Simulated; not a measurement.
Cell and atoms of molten Ge$_{24}$N$_{32}$: The frame is taken from the liquid, at a set temperature of 2500 K (mean kinetic temperature of the stretch 2557 K), run with the CHGNet potential and a short-range wall. N atoms were pushed apart under 1.9 Å during the dynamics, to hinder bonds among them. The volume is set by the preparation, not predicted. It is a model cell: composition and starting density were chosen by hand, and all elements were melted together. Levels lie close to the Fermi energy in this frame, and no moments were tried. The stretch lasted under a few ps.

```yaml
crystal:
  lattice:
    - [9.27267, 0.00000, 0.00000]
    - [0.00000, 9.27267, 0.00000]
    - [0.00000, 0.00000, 9.27267]
  atoms:
    - { symbol: Ge, position: [0.90833, 0.09044, 0.61632] }
    - { symbol: Ge, position: [0.46646, 0.83239, 0.69546] }
    - { symbol: Ge, position: [0.12610, 0.46601, 0.33622] }
    - { symbol: Ge, position: [0.59167, 0.27743, 0.58606] }
    - { symbol: Ge, position: [0.78742, 0.76048, 0.11619] }
    - { symbol: Ge, position: [0.08068, 0.04851, 0.20249] }
    - { symbol: Ge, position: [0.25889, 0.27531, 0.49202] }
    - { symbol: Ge, position: [0.90222, 0.40808, 0.63510] }
    - { symbol: Ge, position: [0.70318, 0.66145, 0.62731] }
    - { symbol: Ge, position: [0.88043, 0.84563, 0.79115] }
    - { symbol: Ge, position: [0.23362, 0.60900, 0.68389] }
    - { symbol: Ge, position: [0.23034, 0.24972, 0.77052] }
    - { symbol: Ge, position: [0.00369, 0.18036, 0.93505] }
    - { symbol: Ge, position: [0.68214, 0.60044, 0.96126] }
    - { symbol: Ge, position: [0.75596, 0.52184, 0.33078] }
    - { symbol: Ge, position: [0.20971, 0.96289, 0.49438] }
    - { symbol: Ge, position: [0.43473, 0.46481, 0.97730] }
    - { symbol: Ge, position: [0.11760, 0.49330, 0.89387] }
    - { symbol: Ge, position: [0.43599, 0.18697, 0.26565] }
    - { symbol: Ge, position: [0.84378, 0.21188, 0.17307] }
    - { symbol: Ge, position: [0.49830, 0.72957, 0.25346] }
    - { symbol: Ge, position: [0.58877, 0.10116, 0.86455] }
    - { symbol: Ge, position: [0.05766, 0.73895, 0.45608] }
    - { symbol: Ge, position: [0.76922, 0.88295, 0.38514] }
    - { symbol: N, position: [0.83028, 0.72463, 0.92352] }
    - { symbol: N, position: [0.55496, 0.76664, 0.03905] }
    - { symbol: N, position: [0.72786, 0.06400, 0.44383] }
    - { symbol: N, position: [0.74586, 0.50598, 0.52242] }
    - { symbol: N, position: [0.24364, 0.67000, 0.46456] }
    - { symbol: N, position: [0.49955, 0.99918, 0.13788] }
    - { symbol: N, position: [0.24218, 0.79699, 0.14534] }
    - { symbol: N, position: [0.04020, 0.97587, 0.00276] }
    - { symbol: N, position: [0.39635, 0.23030, 0.64815] }
    - { symbol: N, position: [0.53477, 0.49046, 0.27054] }
    - { symbol: N, position: [0.27146, 0.36996, 0.94192] }
    - { symbol: N, position: [0.24174, 0.10755, 0.34685] }
    - { symbol: N, position: [0.26950, 0.79994, 0.02688] }
    - { symbol: N, position: [0.87779, 0.26623, 0.49098] }
    - { symbol: N, position: [0.87239, 0.12037, 0.37612] }
    - { symbol: N, position: [0.41037, 0.64587, 0.75711] }
    - { symbol: N, position: [0.49316, 0.32588, 0.43246] }
    - { symbol: N, position: [0.63971, 0.47396, 0.16530] }
    - { symbol: N, position: [0.62046, 0.09151, 0.09007] }
    - { symbol: N, position: [0.03787, 0.30439, 0.09362] }
    - { symbol: N, position: [0.05583, 0.74208, 0.66619] }
    - { symbol: N, position: [0.84840, 0.91435, 0.20128] }
    - { symbol: N, position: [0.94459, 0.62470, 0.18651] }
    - { symbol: N, position: [0.64855, 0.28784, 0.91685] }
    - { symbol: N, position: [0.80132, 0.25556, 0.97927] }
    - { symbol: N, position: [0.30391, 0.54064, 0.34336] }
    - { symbol: N, position: [0.00238, 0.91249, 0.43544] }
    - { symbol: N, position: [0.12589, 0.12907, 0.63573] }
    - { symbol: N, position: [0.96740, 0.59198, 0.32120] }
    - { symbol: N, position: [0.76926, 0.02100, 0.79878] }
    - { symbol: N, position: [0.08618, 0.43222, 0.53272] }
    - { symbol: N, position: [0.02872, 0.35387, 0.79968] }
```

These are PBE, scalar-relativistic without spin-orbit coupling (plane waves to 420 eV, PAW) values and carry that method's errors. Sampling: the zone centre alone; Fermi-Dirac width 0.1 eV; no spin polarisation. One k-point is coarse where levels lie close to the Fermi energy, as here: forces can move by some tenths of an eV/Å on a denser mesh.

Question: What static pressure (without the ions' kinetic part) does the frame have on this sampling and cutoff?

Answer: 4.48 GPa

Question: Give the DFT forces beside those of the CHGNet potential, and the mean absolute difference of the components.

Answer: 
| atom | Fx | Fy | Fz | Fx CHGNet | Fy CHGNet | Fz CHGNet |
|---|---|---|---|---|---|---|
| Ge1 | -0.06 | -0.17 | 0.11 | 0.19 | 0.57 | -0.08 |
| Ge2 | -0.31 | -0.49 | -0.04 | -0.37 | -0.55 | 0.35 |
| Ge3 | -0.68 | -2.12 | -0.63 | -0.69 | -1.07 | -0.38 |
| Ge4 | 1.34 | -0.74 | 2.16 | 0.40 | -0.63 | 1.75 |
| Ge5 | 0.86 | 0.90 | 0.44 | -0.24 | 0.67 | -0.10 |
| Ge6 | -0.44 | -0.45 | -0.78 | -0.87 | -0.53 | -1.41 |
| Ge7 | 0.19 | -0.18 | 0.13 | 0.24 | -0.30 | 0.91 |
| Ge8 | 1.49 | 0.86 | -0.35 | 1.15 | 0.02 | 0.02 |
| Ge9 | -0.19 | 1.82 | 1.02 | -0.28 | 0.94 | 0.72 |
| Ge10 | 1.59 | 1.03 | -1.23 | 1.19 | 1.34 | -0.98 |
| Ge11 | -1.92 | 0.65 | -1.90 | -1.36 | 0.96 | -1.98 |
| Ge12 | 0.89 | -1.20 | 0.32 | 0.69 | -0.43 | 0.20 |
| Ge13 | -1.00 | -0.70 | 0.38 | -0.63 | -0.39 | 0.46 |
| Ge14 | -2.79 | -1.69 | -2.81 | -1.95 | -0.46 | -1.08 |
| Ge15 | 0.17 | 0.01 | -0.97 | 0.15 | -0.44 | -0.59 |
| Ge16 | 0.55 | 1.38 | 2.28 | -0.26 | 0.89 | 0.94 |
| Ge17 | 1.27 | 0.24 | -0.11 | 0.48 | 0.21 | -0.52 |
| Ge18 | -0.16 | 2.93 | 2.93 | -0.02 | 1.62 | 2.17 |
| Ge19 | 0.06 | 0.30 | -0.35 | 0.09 | -0.31 | 0.37 |
| Ge20 | -1.02 | 1.18 | -0.19 | 0.35 | 0.75 | 0.04 |
| Ge21 | -0.06 | -0.03 | -1.01 | -0.35 | -0.65 | -1.42 |
| Ge22 | -0.06 | -1.34 | 0.32 | 0.75 | -0.29 | 0.88 |
| Ge23 | -0.34 | -3.99 | 2.40 | 0.12 | -2.35 | 1.41 |
| Ge24 | 0.27 | -2.11 | -0.15 | 0.52 | -0.59 | -0.37 |
| N25 | 0.88 | -0.78 | 1.37 | 0.44 | -1.25 | 0.92 |
| N26 | 1.61 | -1.60 | 2.23 | 1.83 | -2.46 | 1.73 |
| N27 | 2.25 | 1.33 | -0.48 | 3.15 | 1.14 | -1.29 |
| N28 | -0.42 | -0.56 | 1.17 | -0.23 | -0.41 | 0.57 |
| N29 | 2.03 | -1.30 | -1.37 | 3.21 | -4.22 | -3.14 |
| N30 | 4.73 | 4.55 | -0.93 | 4.48 | 4.85 | -0.77 |
| N31 | 0.55 | -0.09 | -2.29 | 0.28 | -0.18 | -0.90 |
| N32 | 0.23 | 2.80 | -0.92 | 0.29 | 2.15 | 0.05 |
| N33 | -2.40 | 0.39 | 1.28 | -1.57 | -0.15 | 0.47 |
| N34 | 1.89 | 0.55 | -2.95 | 1.96 | 1.43 | -2.38 |
| N35 | 0.05 | -1.79 | -0.97 | -0.25 | -0.70 | -0.76 |
| N36 | 0.30 | 0.32 | -0.03 | 0.46 | 0.53 | -0.31 |
| N37 | -0.77 | -0.17 | 2.24 | -0.42 | -0.07 | 0.90 |
| N38 | -0.46 | -3.06 | -0.50 | 0.03 | -2.99 | -1.72 |
| N39 | -3.37 | 3.45 | 1.59 | -3.55 | 2.64 | 3.18 |
| N40 | 0.88 | 0.87 | -0.12 | 0.30 | 0.31 | 0.15 |
| N41 | -2.08 | -0.90 | -4.10 | -1.97 | -0.45 | -2.87 |
| N42 | -1.98 | -1.32 | 2.51 | -1.28 | -0.33 | 1.70 |
| N43 | -4.64 | -4.38 | 1.37 | -4.86 | -3.99 | 1.29 |
| N44 | -0.44 | -1.79 | 2.76 | -1.06 | -1.77 | 1.46 |
| N45 | -0.74 | -0.20 | 0.19 | 0.10 | -0.52 | 0.72 |
| N46 | -0.02 | 2.22 | 1.00 | 0.08 | 1.64 | 1.03 |
| N47 | 0.11 | 1.21 | -2.44 | -0.16 | 0.19 | -0.88 |
| N48 | 3.76 | -0.39 | 1.50 | 4.43 | -0.57 | 1.36 |
| N49 | -4.02 | 1.70 | -1.84 | -4.60 | 1.10 | -2.17 |
| N50 | -0.42 | 3.17 | 1.75 | -1.30 | 5.18 | 3.77 |
| N51 | 0.26 | 3.80 | -0.62 | -0.29 | 2.79 | -0.39 |
| N52 | 0.21 | -0.88 | -0.80 | -0.06 | -0.73 | -0.68 |
| N53 | -0.28 | 0.82 | -0.05 | -0.35 | 0.74 | -0.19 |
| N54 | 2.35 | -0.46 | -1.82 | 1.24 | -0.44 | -1.34 |
| N55 | 1.35 | 0.11 | 0.53 | 1.05 | -0.47 | 0.21 |
| N56 | -1.05 | -3.77 | -1.22 | -0.70 | -1.98 | -1.05 |
(forces in eV/Å)
Mean absolute difference 0.562 eV/Å against an r.m.s. DFT component of 1.68 eV/Å.
